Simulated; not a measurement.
Tetragonal perovskite PbTiO3, equilibrium lattice constant a

Reference value: 3.88 Å (measured, 0 K, extrapolated to 0 K; as tabulated in Zhang et al. (2017), arXiv:1702.04817).

| level (code) | value (Å) | difference (%) |
|---|---|---|
| LDA | 3.855 | -0.64 |
| revPBE | 3.857 | -0.59 |
| PBEsol-D3(BJ) | 3.873 | -0.18 |
| HSE06 | 3.808 | -1.86 |

Closest of the ranked levels: PBEsol-D3(BJ) (-0.18 %). Farthest off among them: HSE06 (-1.86 %). Within 1 %: LDA, revPBE, PBEsol-D3(BJ).

The measured value isn't corrected to a static lattice, so vibrations enter the comparison.  Density-functional levels without +SOC have no spin–orbit coupling. The lattice constant a alone doesn't show how well a level describes this ferroelectric: the computed c is 4.055 Å with LDA, 4.024 Å with PBEsol-D3(BJ), 4.684 Å with HSE06 and 4.956 Å with revPBE. revPBE and HSE06 stretch the cell far too much along the polar axis (supertetragonality), so revPBE's close a is no sign of a good structure. Cutoffs and k meshes differ between the levels. The program's density-functional and Hartree–Fock values are scalar-relativistic unless marked +SOC, with PAW data made under PBE.

Differences are worked out from the printed values.

The program is an electronic-structure code.
